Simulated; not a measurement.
A 120-atom cell of (Al,Ga)2O3 started in the corundum structure, site fractions Al 0.625, Ga 0.375, short-range order +0.02 among the nearest mixed sites of the first mixed sublattice (0 is random, a negative value favours unlike neighbours), space group P1 at the end. The mixed sublattice has 48 sites.

The mixing enthalpy is taken against the end members in the corundum type (which need not be the stable form of Ga2O3), relaxed in the same cell and mesh.

Calculation: PBE (plane waves to 420 eV, PAW). Spin–orbit coupling is left out; PBE gaps are too small against experiment. Its k-point mesh 3×3×2, Fermi–Dirac width 0.01 eV.

```tsv
cell	energy at zero smearing (eV)
Al2O3	-66835.304
Ga2O3	-222477.769
Al5Ga3O12	-125199.883
```

**Question.** Work out the mixing enthalpy per mixed site and the interaction parameter Ω of a regular solution.

**Answer.** With x = 18/48 of the second end member, ΔH = [-125199.883 − 30/48 × (-66835.304) − 18/48 × (-222477.769)] / 48 = 28.0 meV against the separate end members. Ω = ΔH / x(1 − x) = 119 meV.
